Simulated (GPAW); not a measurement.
A self-consistent single point of Ba (Im-3m, 1 atom in the cell) with GPAW.

Method of the run: PBE, GPAW PAW datasets PBE (gpaw-data 1.0.1) (plane waves; GPAW 25.7.0).

```
CELL_PARAMETERS angstrom
     -2.49745     2.49745     2.49745
      2.49745    -2.49745     2.49745
      2.49745     2.49745    -2.49745
ATOMIC_POSITIONS crystal
  Ba 0.00000 0.00000 0.00000
```

Reference input (self-consistent single point, DFT PBE, plane waves, GPAW PAW datasets PBE (gpaw-data 1.0.1)): mode = pw; ecut = 600 eV; xc = PBE; kpts = 7 7 7; mesh shift (steps) = 0 0 0; occupations.name = methfessel-paxton; occupations.width = 0.1 eV; occupations.order = 0; nbands = -7; symmetry.symmorphic = false; symmetry.tolerance = 0.0005; maxiter = 120. This run's input differs from it in these lines:

```diff
@@ -13,4 +13,4 @@
             xc='PBE',
-            kpts=(7, 7, 7),
-            occupations={'name': 'methfessel-paxton', 'width': 0.1, 'order': 0},
+            kpts={'size': (12, 12, 12), 'gamma': True},
+            occupations={'name': 'methfessel-paxton', 'width': 0.01, 'order': 0},
             nbands=-7,
```

Output (repeated stretches shortened):

```
     iter     time        total  log10-change:
                         energy   eigst   dens
iter:   1 --:--:--    -1.818427
iter:   2 --:--:--    -2.028775   -0.97  -1.18
iter:   3 --:--:--    -1.972175   -2.03  -1.20
iter:   4 --:--:--    -1.872180   -2.07  -1.32
iter:   5 --:--:--    -1.872108   -3.71  -2.07
iter:   6 --:--:--    -1.871911c  -4.01  -2.13
iter:   7 --:--:--    -1.870961c  -4.27  -2.21
iter:   8 --:--:--    -1.870938c  -6.26  -3.49
iter:   9 --:--:--    -1.870946c  -6.31  -3.25
iter:  10 --:--:--    -1.870943c  -6.80  -3.67
iter:  11 --:--:--    -1.870943c  -8.45c -4.56c
Converged after 11 iterations.

Dipole moment: (-0.000000, 0.000000, 0.000000) |e|*Ang

Energy contributions relative to reference atoms: (reference = -221277.842511)

Kinetic:         +0.616604
Potential:       +1.350837
External:        +0.000000
XC:              -3.791116
Entropy (-ST):   -0.000072
Local:           -0.047233
SIC:             +0.000000
--------------------------
Free energy:     -1.870979
Extrapolated:    -1.870943

Showing only first 2 kpts
 Kpt  Band  Eigenvalues  Occupancy
  0     3     -8.71794    2.00000
  0     4      2.35115    2.00000
  0     5      6.94464    0.00000
  0     6      6.94464    0.00000

  1     3     -8.71815    2.00000
  1     4      2.48258    2.00000
  1     5      6.83521    0.00000
  1     6      6.88529    0.00000

Fermi level: 5.09288

No gap
No difference between direct/indirect transitions
Energy (eV): -1.870943

Forces in eV/Ang:
  0 Ba    0.00000    0.00000    0.00000

Stress tensor:
    -0.001053     0.000000     0.000000
     0.000000    -0.001053     0.000000
     0.000000     0.000000    -0.001053
Stress (GPa, Voigt): [-0.1687 -0.1687 -0.1687  0.      0.      0.    ]
```

The run converged in 11 iterations. GPAW prints stress with tension positive. Against the reference run the free energy falls by 2.2 meV/atom and the pressure falls by about a third (0.25 to 0.17 GPa).

The starting cell has typed, rounded lattice constants, without a prior relaxation at this level. Its lattice was rescaled by up to half a per cent.
